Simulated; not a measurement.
# InP, response to strain

Consider InP in the zinc blende structure (space group F-43m, No. 216; a = 5.960 Å). Axes: x, y, z lie along the cube axes.

Strains are applied to the cell and any free atomic positions relax; under biaxial strain the out-of-plane vector relaxes too; under stress the whole cell relaxes.

Levels (PAW, earlier PAW set): PBE (420 eV, no spin-orbit coupling); PBEsol (420 eV, no spin-orbit coupling).

The base cell above is that of PBE; each level relaxes its own structures.

Notes on the quantities. energy relative to the base: free energy F.

```json
[
 {"case": "biaxial strain −3.70 %, plane normal [001], relaxed out of plane", "energy relative to the base, PBE": "+21 meV/atom", "energy relative to the base, PBEsol": "+21 meV/atom"},
 {"case": "isotropic strain −5.47 %", "energy relative to the base, PBE": "+163 meV/atom", "energy relative to the base, PBEsol": "+175 meV/atom"},
 {"case": "isotropic strain −5.28 %", "energy relative to the base, PBE": "+150 meV/atom", "energy relative to the base, PBEsol": "+162 meV/atom"},
 {"case": "uniaxial strain ε_yy = +3.58 %", "energy relative to the base, PBE": "+8.9 meV/atom", "energy relative to the base, PBEsol": "+9.3 meV/atom"},
 {"case": "uniaxial strain ε_zz = +0.46 %", "energy relative to the base, PBE": "+0.2 meV/atom", "energy relative to the base, PBEsol": "+0.2 meV/atom"},
 {"case": "uniaxial strain ε_zz = +1.82 %", "energy relative to the base, PBE": "+2.3 meV/atom", "energy relative to the base, PBEsol": "+2.4 meV/atom"},
 {"case": "uniaxial strain ε_zz = +3.12 %", "energy relative to the base, PBE": "+6.8 meV/atom", "energy relative to the base, PBEsol": "+7.1 meV/atom"},
 {"case": "uniaxial stress, 3 GPa tension along z", "energy relative to the base, PBE": "+12 meV/atom", "energy relative to the base, PBEsol": "+11 meV/atom"},
 {"case": "uniaxial stress, 5 GPa compression along z", "energy relative to the base, PBE": "+65 meV/atom", "energy relative to the base, PBEsol": "+65 meV/atom"},
 {"case": "strain tensor (xx, yy, zz, yz, xz, xy) = (−0.81, +0.14, +2.16, +0.82, +0.14, −0.38) %", "energy relative to the base, PBE": "+3.7 meV/atom", "energy relative to the base, PBEsol": "+3.8 meV/atom"},
 {"case": "uniaxial stress, 0.5 GPa compression along x", "energy relative to the base, PBE": "+0.4 meV/atom", "energy relative to the base, PBEsol": "+0.4 meV/atom"},
 {"case": "tensor shear ε_xy = +0.57 %", "energy relative to the base, PBE": "+0.4 meV/atom", "energy relative to the base, PBEsol": "+0.4 meV/atom"}
]
```

The two levels differ by at most about 12 meV/atom. They put the cases in the same order.

Beyond what the load breaks, stability against distortions was not tested.
